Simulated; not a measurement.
An input (PBE (plane waves to 420 eV, PAW, no spin-orbit coupling)):

Input:
```yaml
crystal:
  lattice:
    - [0, 2.9797663606, 2.9797663606]
    - [2.9797663606, 0, 2.9797663606]
    - [2.9797663606, 2.9797663606, 0]
  atoms:
    - { symbol: P, position: [0.75, 0.75, 0.75] }
    - { symbol: In, position: [0, 0, 0] }
basis: { ecutwfc: 420, ecutrho_ratio: 4, xc_grid: 2, fft_grid_basis: typed }
kpoints: { mp_grid: { grid: [22, 22, 22] } }
hamiltonian:
  xc: pbe
  dispersion: none
  pseudopotentials: { kind: paw }
total_charge: 0.529147
scf: { occupations: { method: fermi_dirac, width: 0.0259 }, convergence: { dr2_threshold: 0.0000000002 } }
relax: { f_tol: 0.005, max_steps: 30 }
output: { forces: true, stress: true }
checkpoint: { write: state.ck, write_every: 1000 }
```

Which set-up lines will the program print for symmetry, k-points, plane waves at Γ and bands?

Space group F-43m (ITA 216) with 24 operations, k-points 328 of 10648, 1037 plane waves at Γ, 13 bands.

Charged cell with a jellium background: band edges are those of the host's band count, and energies are not comparable with the neutral cell. Each relaxation kept the symmetry of its starting cell; stability was not tested.
